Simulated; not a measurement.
Take MgSe in the rock salt structure (space group Fm-3m, No. 225; a = 5.472 Å) as the base. Axes: x, y, z lie along the cube axes.

Method: r2SCAN, PAW, cutoff 500 eV, no spin-orbit coupling.

Modification: uniaxial strain ε_zz = +3.00 %, all other strain components held at zero; the atoms relax in the strained cell.

Task: Predict the stress tensor and what it implies for the stiffness.

Result: Stress of the strained cell less that of the base (GPa, compression positive):
```
  -1.04    0.00    0.00
   0.00   -1.04    0.00
   0.00    0.00   -3.13
```

Then −Δσ_ii/ε with ε = 0.0300 gives secant stiffness values (nonlinear terms included at this strain): C33 ≈ 104 GPa, C13 ≈ 35 GPa and C23 ≈ 35 GPa.

As a check, the harmonic strain energy −½ V₀ Δσ:ε is 6.0 meV/atom; the computed energy rise is 6.4 meV/atom.

Stability against distortions was not tested.
